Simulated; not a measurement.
## A worked fit of the energy of slabs against their depth, with one run withheld: a (001) slab of Ag (cut from a parent of space group no. 225; 4 atoms in the cell)

```
CELL_PARAMETERS angstrom
      2.90653     0.00000     0.00000
     -2.90653     2.90653     0.00000
      0.00000     0.00000    20.16570
ATOMIC_POSITIONS crystal
  Ag 0.00000 0.00000 0.44904
  Ag 0.00000 0.50000 0.34712
  Ag 0.00000 0.00000 0.65288
  Ag 0.00000 0.50000 0.55096
```
(The smallest cell of the table.)

Level of theory: PBE (plane waves, PAW).

Base settings: basis.ecutwfc = 420 eV; kpoints.mp_grid.grid = 14 14 1; hamiltonian.xc = pbe; hamiltonian.pseudopotentials = {kind: paw} (the program's default PAW files); scf.occupations.method = fermi_dirac; scf.occupations.width = 0.1 eV.

The starting cell has typed, rounded lattice constants, without a prior relaxation at this level. The slab is cut from that crystal, and its faces are unrelaxed. Its lattice was rescaled by up to half a per cent.

Deep slabs follow E = 2Aγ + N·e, so a straight line through E against N gives the surface energy without a separate bulk run; a round N·e is taken off to keep the numbers short. The area A is 8.448 Å².

| atoms N | E − N·(-7590.492 eV) (eV) |
|---|---|
| 4 | 0.6182 |
| 6 | 0.4912 |
| 8 | ? |
| 10 | 0.2421 |
| 12 | 0.1183 |
| 14 | -0.0065 |

Task: Fit the line to the 5 rows given and predict the withheld one.

Result: Means: x̄ = 9.2000, ȳ = 0.29266. Σ(x − x̄)(y − ȳ) = -4.293 and Σ(x − x̄)² = 68.80, so b = -0.06239 and a = ȳ − b·x̄ = 0.86665; γ = a/2A = 0.822 J/m² (unrelaxed) and e = -7590.5544 eV per atom. The largest residual of the fitted rows is 0.0011. At x = 8 the line gives 0.3675 eV. The run gave 0.3661 eV, a miss of 0.0014 eV. The table is a window of a longer ladder. The rows were chosen because the form fits them, the withheld one included, so this shows the method and is no test of the form.

Left out of this page: 1 run of the series outside the window shown, repeating another row's setting, or not comparable.

Keys are those of the program.
